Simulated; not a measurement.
We look at the energy of the reaction as written. Reaction: 1/2 cell B + 1/2 cell C → cell A. Negative: the products are lower in energy.

Cell A: a sheet of composition MgB2H laid out as a (0001) plane of MgB2 (P6/mmm), 4 atoms, hexagonal cell of 3.08 Å (8.2 Å²), symmetry P6mm, 2.4 Å thick under 16 Å of vacuum, in-plane vectors held at the crystal's; planes from bottom to top: Mg | B2 | H, its two faces unlike (dipole correction applied); added, foreign or displaced atoms, above the top plane: H over the centre of the boron hexagon, nearer to its six B atoms than to Mg (H···Mg 2.41 Å); a model cell; spin state with PBE: no moments, k-point mesh 11×11×1.
```xyz
4
Lattice="3.0775 0.0000 0.0000 -1.5387 2.6652 0.0000 0.0000 0.0000 18.6075" Properties=species:S:1:pos:R:3 pbc="T T T"
Mg     0.0000     0.0000     7.9639
B      0.0000     1.7768     9.8391
B      1.5387     0.8884     9.8391
H      0.0000     0.0000    10.3752
```

Cell B: a sheet of composition MgB2H2 laid out as a (0001) plane of MgB2 (P6/mmm), 5 atoms, hexagonal cell of 3.08 Å (8.2 Å²), symmetry P6mm, 2.9 Å thick under 16 Å of vacuum, in-plane vectors held at the crystal's; planes from bottom to top: Mg | B2 | H2, its two faces unlike (dipole correction applied); added, foreign or displaced atoms, above the top plane: two times H bound to 1 B at 1.25 Å; a model cell; spin state with PBE: run without spin, k-point mesh 11×11×1.
```xyz
5
Lattice="3.0775 0.0000 0.0000 -1.5387 2.6652 0.0000 0.0000 0.0000 18.9084" Properties=species:S:1:pos:R:3 pbc="T T T"
Mg     0.0000     0.0000     8.0536
B      0.0000     1.7768     9.6697
B      1.5387     0.8884     9.6697
H      0.0000     1.7768    10.9168
H      1.5387     0.8884    10.9168
```

Cell C: a sheet of composition MgB2 laid out as a (0001) plane of MgB2 (P6/mmm), 3 atoms, hexagonal cell of 3.08 Å (8.2 Å²), symmetry P6mm, 1.6 Å thick under 16 Å of vacuum, in-plane vectors held at the crystal's; planes from bottom to top: Mg | B2, its two faces unlike (dipole correction applied); all atoms within 0.5 Å of the crystal's sites, so no reconstruction; a model cell; spin state with PBE: run without spin, k-point mesh 11×11×1.
```
CELL_PARAMETERS angstrom
      3.07746     0.00000     0.00000
     -1.53873     2.66516     0.00000
      0.00000     0.00000    17.70491
ATOMIC_POSITIONS crystal
  Mg 0.00000 0.00000 0.45486
  B  0.33333 0.66667 0.54665
  B  0.66667 0.33333 0.54665
```

All numbers come from an electronic-structure code, plane waves with PAW, the program's default PAW set, cutoff 420 eV, 500 eV for r2SCAN. The structures are at rest with PBE, within the held lattices; other levels are single points on them. Neutral cells; Fermi-Dirac smearing of at most 0.05 eV in the solids, energies taken to zero width. The lattices are those relaxed with PBE or held as stated, so at other levels the solids can be strained, which adds to the spread. A dispersion term (D3(BJ), or D4 for r2SCAN) was computed beside these levels and is taken off wherever the name lacks it. Static lattices, no vibrational contributions. The structures are the rest points that the relaxations reached, not proven lowest. No correction for cell size. Cell A has symmetry P6mm and got no random move, so less symmetric positions, which may lie lower, weren't tried. Cell B has symmetry P6mm and got no random move, so less symmetric positions, which may lie lower, weren't tried. Cell C has symmetry P6mm and got no random move, so less symmetric positions, which may lie lower, weren't tried.

Give the value at the level PBE.

0.68 eV, for 1/2 cell B + 1/2 cell C → cell A.

What do the other levels give, and how wide is the spread?


| Level | value (eV) | less PBE |
|---|---|---|
| r2SCAN | 0.79 | 0.11 |

The levels span 0.11 eV, from PBE (0.68) to r2SCAN (0.79).
